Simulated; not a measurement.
# Short convergence ladders for LaBi (Fm-3m, 2 atoms in the cell)

```
CELL_PARAMETERS angstrom
      0.00000     3.34826     3.34826
      3.34826     0.00000     3.34826
      3.34826     3.34826     0.00000
ATOMIC_POSITIONS crystal
  La 0.50000 0.50000 0.50000
  Bi 0.00000 0.00000 0.00000
```

Base method: LDA (PW92), default PAW files made with PBE (plane waves).

Base settings: basis.ecutwfc = 420 eV; kpoints.mp_grid.grid = 9 9 9; hamiltonian.xc = lda; hamiltonian.pseudopotentials = {kind: paw} (the program's default PAW files); scf.occupations.method = gaussian; scf.occupations.width = 0.1 eV.

**Zone-centre phonons against the cutoff**

In this ladder: phonons.method = dfpt.

The mesh stays at the base's, so the ladder's end is converged at best in this setting alone.

Frequencies are those of the unrelaxed cell, without the LO-TO term of polar crystals.

Only quantities that move along the ladder and can be compared are tabulated.

| basis.ecutwfc | highest zone-centre frequency (cm⁻¹) |
|---|---|
| 210 eV | 126.7 |
| 250 eV | 91.4 |
| 295 eV | 91.9 |
| 355 eV | 92.2 |
| 420 eV | 92.2 |
| 505 eV | 92.2 |
| 630 eV | 92.2 |

Coarsest basis.ecutwfc that holds the highest zone-centre frequency within 5 cm⁻¹ of the last step, with all finer ones: 250 eV; the step before is off by 34 cm⁻¹.

**The force threshold of a relaxation**

On LaBi (I4mm, 2 atoms in the cell): one atom moved by 0.15 angstrom.

In this ladder: relax = atoms.

The mesh stays at the base's, so the ladder's end is converged at best in this setting alone.

Only quantities that move along the ladder and can be compared are tabulated.

| relax.f_tol | free energy less the last step's (meV/atom) | largest force left (eV/Å) | relaxation steps |
|---|---|---|---|
| 0.2 eV/Å | 0.12 | 0.0351 | 2 |
| 0.1 eV/Å | 0.12 | 0.0351 | 3 |
| 0.05 eV/Å | 0.12 | 0.0351 | 3 |
| 0.03 eV/Å | 0.00 | 0.0022 | 3 |
| 0.02 eV/Å | 0.00 | 0.0022 | 3 |
| 0.01 eV/Å | 0.00 | 0.0022 | 3 |
| 0.005 eV/Å | 0.00 | 0.0022 | 4 |
| 0.002 eV/Å | 0.00 | 0.0000 | 4 |
| 0.001 eV/Å | 0.00 | 0.0000 | 4 |

Coarsest relax.f_tol that holds the largest force left within 0.02 eV/Å of the last step, with all finer ones: 0.03 eV/Å; the step before is off by 0.035 eV/Å.

Coarsest relax.f_tol that holds the free energy within 0.05 meV/atom of the last step, with all finer ones: 0.03 eV/Å; the step before is off by 0.12 meV/atom.

On the base run: the starting cell comes from a database of computed structures (which also holds hypothetical and non-ambient phases and stackings), without a prior relaxation at this level. Its lattice was rescaled by up to half a per cent. In the base run, with a pressure of about -4 GPa the cell is away from its equilibrium volume at this level.

Keys are those of the program.
